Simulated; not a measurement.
Effect of biaxial strain −3.00 %, plane normal [001], relaxed out of plane on CaS

The parent structure is CaS in the rock salt structure (space group Fm-3m, No. 225; a = 5.712 Å). Axes: x, y, z lie along the cube axes.

The change: compressive biaxial strain of 3.00 % in the plane normal to [001], as in epitaxy on a mismatched substrate; the out-of-plane cell vector and the atoms relax.

Level of theory: DFT with PBE, PAW potentials and a 420 eV plane-wave cutoff, without spin-orbit coupling. k-mesh 10×10×10 (Γ-centred); smearing 0.05 eV (Fermi–Dirac).

* **Space group**: I4/mmm (No. 139) (base Fm-3m (No. 225))
* **Shortest interatomic distance**: 2.770 Å (base 2.856 Å)
* **Energy relative to the base (free energy F)**: +20 meV/atom
* **Pressure (mean of the normal stresses, compression positive)**: 3.35 GPa (base -0.01 GPa)
* **Band gap**: 2.25 eV (base 2.38 eV)
* **Gap character**: indirect, Γ → X
* **Smallest direct gap**: 3.01 eV (base 3.18 eV)
* **Valence-band top at Γ (three highest levels, from the VBM)**: 0.00, 0.00, -0.05 eV (base 0.00, 0.00, 0.00 eV)
* **Valley order (the lowest conduction-band minima on the path, energy above the VBM, named in the base's zone)**: X along [100] 2.25 eV; X along [001] 2.27 eV (base X along ⟨100⟩ 2.38 eV)
* **Out-of-plane strain**: +1.21 %
* **Ratio −ε⊥/ε∥**: 0.40
* **Mean in-plane stress (compression positive)**: +5.0 GPa

Stability against distortions was not tested. k-point labels follow each cell's own Brillouin zone.
